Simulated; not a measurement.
Consider this model of liquid or glassy (it is in mid-quench) Si24O48Cu. The frame is taken from the quench, at a set temperature of 2537 K (mean kinetic temperature of the ramp that ends there 2744 K), run with the CHGNet potential and a short-range wall. O atoms were pushed apart under 1.9 Å during the dynamics, to hinder bonds among them. The volume is set by the preparation, not predicted. It is a model cell: composition and starting density were chosen by hand, and all elements were melted together. Levels lie close to the Fermi energy in this frame, and no moments were tried. The stretch lasted under a few ps.

```
CuO48Si24
1.0
   10.32088     0.00000     0.00000
    0.00000    10.32088     0.00000
    0.00000     0.00000    10.32088
Si O Cu
24 48 1
Cartesian
  1.01008   3.88061   1.62617
  7.16501   6.52995   2.22750
 10.00941   6.95299   8.05232
 10.15462   2.90718   8.94665
  5.89568   6.16686   9.48602
  0.39956   0.31091   2.99813
  8.77639   4.40925   3.31393
  5.87570   1.89937   0.74788
  8.01115   1.64796   2.88104
  2.65988   5.62238   6.63233
  1.60683   6.77026   0.22434
  7.30086   2.99279   8.51596
  5.91060   5.38135   6.89875
  8.83633   8.28493   9.40018
  4.39876   9.08899   5.97565
  3.08986   1.48127   2.13019
  9.72249   7.97646   1.89625
  2.42738   0.80205   4.88540
  0.29383   5.25739   5.45335
  3.59498   7.70146   8.69608
  1.63889   2.84354   6.93908
  7.14906  10.00582   5.12913
  7.63829   0.55459   9.08170
  6.67522   7.41311   5.18277
  6.50868   7.35301   3.52455
  2.47826   4.26270   7.39843
  6.64020   6.85446   0.72091
  4.46959   8.86201   7.84058
  4.26110   5.39681   6.61900
  6.48008   3.10438   9.99125
  7.28644   0.21026   3.47369
  0.71465   6.36132   9.23617
  6.87982   2.31269   1.75195
  6.72113   1.33501   8.06335
  2.67504   2.23441   5.80192
  6.26785   6.53951   8.13314
  0.11570   3.67035   6.31588
  8.95465   3.93800   8.73112
  7.78589   8.50818   5.67576
  2.84537   9.74637   5.65972
  1.89210   0.34966   2.04655
  8.83279   6.61424   1.96096
  9.13525   8.77619   0.65829
  2.71232   8.01372  10.12307
  8.21610   0.68231   5.89170
 10.04495   9.08847   3.12692
  4.40367   1.91119   1.28904
 10.25088   6.22932   6.62690
  6.84560   4.00395   7.42971
  9.85090   3.80958   2.21275
  2.41651   6.93997   7.62419
  2.15837   2.95069   1.94953
  6.41195   0.44221   0.06024
  9.48634   1.24207   2.52202
  4.27332   6.60887   9.53006
  8.72423   6.55404   9.12498
  6.60658   5.86838   5.63397
  7.63285   9.29579   8.75547
  9.89214   8.48388   8.04239
  1.88844   5.37017   5.26201
  0.77388   0.88609   4.84261
  3.36423   0.83588   3.58965
  8.07524   3.10688   3.96578
  8.99856   1.55051   9.18812
  1.05486   7.71711   1.52093
  5.00838   7.76906   5.45637
  2.07568   5.45214   1.01324
  0.75290   1.83351   7.85029
  7.48292   5.06970   2.71265
  5.42255  10.19211   5.25393
  0.87653   3.54002  10.01787
  9.72576   5.39581   4.12143
  9.88301   0.11738   6.01875
```

These are PBE, scalar-relativistic without spin-orbit coupling (plane waves to 420 eV, PAW) values and carry that method's errors. Sampling: the zone centre alone; Fermi-Dirac width 0.1 eV; no spin polarisation, though the count of electrons is odd. One k-point is coarse where levels lie close to the Fermi energy, as here: forces can move by some tenths of an eV/Å on a denser mesh.

Q: What static pressure (without the ions' kinetic part) does the frame have on this sampling and cutoff?

A: 7.1 kbar

Q: List the forces that the calculation returns.

A: 
| atom | Fx | Fy | Fz |
|---|---|---|---|
| Si1 | 0.07 | 4.58 | -7.80 |
| Si2 | 0.50 | 1.48 | -0.94 |
| Si3 | 2.28 | -6.73 | 1.24 |
| Si4 | -0.39 | -2.33 | 0.84 |
| Si5 | -2.46 | -2.15 | 11.10 |
| Si6 | 0.68 | -1.85 | 0.25 |
| Si7 | -0.79 | -2.03 | -0.61 |
| Si8 | 1.20 | -2.33 | -7.25 |
| Si9 | -5.06 | 1.59 | 2.76 |
| Si10 | 2.53 | 0.98 | 2.64 |
| Si11 | 0.49 | 2.29 | 0.96 |
| Si12 | 0.74 | -1.14 | 2.41 |
| Si13 | -1.97 | -2.79 | 4.33 |
| Si14 | -2.80 | 0.84 | 0.29 |
| Si15 | -1.34 | 3.72 | 3.29 |
| Si16 | -1.95 | 1.68 | -0.01 |
| Si17 | 4.72 | -0.44 | 0.41 |
| Si18 | 1.29 | 1.47 | 3.16 |
| Si19 | -0.64 | -4.95 | 1.91 |
| Si20 | -3.80 | 2.94 | -1.77 |
| Si21 | -1.09 | 3.96 | -2.44 |
| Si22 | 1.13 | 4.44 | -0.34 |
| Si23 | -1.59 | -0.42 | 2.32 |
| Si24 | -2.87 | -0.66 | -2.40 |
| O25 | 1.33 | -0.03 | -1.05 |
| O26 | -2.64 | -4.73 | 2.21 |
| O27 | -1.63 | -0.51 | -1.12 |
| O28 | -1.45 | -0.52 | -1.83 |
| O29 | 4.31 | 0.33 | -0.52 |
| O30 | -0.86 | 0.11 | -1.65 |
| O31 | 0.46 | 0.94 | 0.55 |
| O32 | 0.52 | 0.45 | 0.32 |
| O33 | 6.63 | 0.06 | 8.00 |
| O34 | 0.51 | 3.90 | -1.38 |
| O35 | -0.49 | -1.72 | -0.03 |
| O36 | 2.49 | 1.50 | -9.60 |
| O37 | 2.27 | 1.27 | -1.90 |
| O38 | -2.55 | -1.25 | -0.77 |
| O39 | -2.01 | -0.86 | -1.10 |
| O40 | 1.55 | -1.24 | 0.50 |
| O41 | -4.32 | -0.37 | -0.93 |
| O42 | 1.33 | 3.13 | 0.77 |
| O43 | -1.18 | 1.11 | -3.68 |
| O44 | -1.39 | 0.44 | -1.90 |
| O45 | -2.95 | -0.67 | -0.45 |
| O46 | 0.19 | 0.99 | -0.08 |
| O47 | -2.86 | -0.87 | 0.63 |
| O48 | -1.41 | 2.21 | 1.28 |
| O49 | -3.47 | 3.44 | -3.16 |
| O50 | 1.03 | 0.40 | -0.55 |
| O51 | 1.74 | 0.68 | -1.37 |
| O52 | 3.39 | -3.77 | 2.46 |
| O53 | 0.68 | 1.45 | 0.30 |
| O54 | 2.42 | -0.19 | -1.06 |
| O55 | 4.77 | -4.13 | 1.42 |
| O56 | -0.53 | 3.90 | -0.80 |
| O57 | 3.16 | 0.85 | -2.72 |
| O58 | 1.96 | -1.65 | 1.04 |
| O59 | 0.05 | 3.53 | 0.93 |
| O60 | 0.14 | 1.49 | -2.33 |
| O61 | 0.68 | -1.33 | -4.83 |
| O62 | 2.24 | 1.94 | 0.95 |
| O63 | 0.82 | -3.21 | -1.04 |
| O64 | -0.71 | -1.14 | 1.03 |
| O65 | -3.14 | -0.89 | -0.28 |
| O66 | 1.46 | -2.42 | -0.62 |
| O67 | -1.49 | -3.33 | 1.87 |
| O68 | 0.57 | 1.43 | 1.59 |
| O69 | -2.87 | -1.79 | 0.23 |
| O70 | 1.79 | -0.59 | 1.38 |
| O71 | -0.67 | -1.12 | 2.31 |
| O72 | 0.77 | 0.99 | 1.80 |
| Cu73 | 0.48 | -0.39 | 0.78 |
(forces in eV/Å)
